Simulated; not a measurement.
## Response to strain in GaN

Start from GaN in the zinc blende structure (space group F-43m, No. 216; a = 4.4981 Å). Axes: x, y, z lie along the cube axes.

Strains are applied to the cell and any free atomic positions relax; under biaxial strain the out-of-plane vector relaxes too.

Calculations: unnamed code, PBEsol, PAW, cutoff 420 eV, no spin-orbit coupling.

Candidates:
(a) biaxial strain −1.25 %, plane normal [111], relaxed out of plane
(b) biaxial strain +0.83 %, plane normal [111], relaxed out of plane
(c) biaxial strain +1.25 %, plane normal [111], relaxed out of plane

Notes on the quantities. in-plane stress: mean in-plane stress (compression positive).

Task: Order them by in-plane stress, highest first.

Result: (a) biaxial strain −1.25 %, plane normal [111], relaxed out of plane (+5.7 GPa), (b) biaxial strain +0.83 %, plane normal [111], relaxed out of plane (-3.5 GPa), (c) biaxial strain +1.25 %, plane normal [111], relaxed out of plane (-5.2 GPa)

No phonon test of stability was made. This is not the structure that GaN has at room temperature and ambient pressure.
